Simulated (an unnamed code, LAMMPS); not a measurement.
Crystalline C, 1728 atoms, one frame of classical dynamics at 600 K, cell scaled from the potential's lattice parameter to the PBE one and held. Cell 21.43 × 21.43 × 21.43 Å, C1728, 1728 atoms. Prepared with Erhart-Albe potential (SiC_Erhart-Albe.tersoff) in LAMMPS: 30 ps at 600 K at fixed volume, last frame. 

Basis: localised support functions (accuracy medium) on a full density matrix. k-points: zone centre alone; occupations: Fermi-Dirac, 0.052 eV; spin polarisation not allowed. Scalar-relativistic, no spin-orbit coupling.

**Question.** Predict the energy and bonding from PBE, support functions at accuracy medium on the grid of 420 eV in the unnamed code.

**Answer.** 
- energy of this one frame (with the electrons' smearing term) over the static perfect crystal, per atom: 55 meV/atom
- coordination (neighbours within 1.810 Å): 100.0 % 4-fold
- C-C bonds, mean ± spread: 1.548 ± 0.037 Å
- bond angles, mean ± spread: 109.4° ± 2.3°
- pressure (static part): 1.83 GPa
